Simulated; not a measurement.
Take Ca in the fcc (Cu type) structure (space group Fm-3m, No. 225; a = 5.455 Å) as the base.

The other end (x = 1) is Ba in the fcc (Cu type) structure (space group Fm-3m, No. 225; a model cell, its experimental status unchecked): 58.30 Å³/atom, gap zero; this end may not be an ambient phase.

Method: PBEsol, PAW, 420 eV (no SOC).

Base values:

```
Item               Result
---------------  --------
Volume per atom  40.59 Å³
```

One thing is altered: a fraction x = 0.333 of the Ca sites is given to Ba, ordered in a cell of 3 atoms (starting symmetry I4/mmm) and fully relaxed.

Tabulated Pauling electronegativity and covalent radius: Ca 1.00, 1.76 Å; Ba 0.89, 2.15 Å.

Starting cell:

```
CELL_PARAMETERS angstrom
      0.00000    -2.85396    -2.85396
      0.00000    -2.85396     2.85396
     -8.56189     2.85396     0.00000
ATOMIC_POSITIONS crystal
  Ca 0.00000 0.00000 0.00000
  Ba 0.33333 0.33333 0.66667
  Ca 0.66667 0.66667 0.33333
```

Problem. What happens to the volume per atom?

Solution. The volume per atom rises by 5.88 Å³ to 46.47 Å³.

Problem. Predict the new mixing energy.

Solution. The mixing energy is +0.03 eV/atom (to 0.01 eV only: unlike meshes or grids) (against an end that may be hypothetical).

Each cell is one ordered arrangement of few atoms, which overstates ordering effects compared with a random alloy. No phonon test of stability was made. This is not the structure that Ba has at room temperature and ambient pressure.
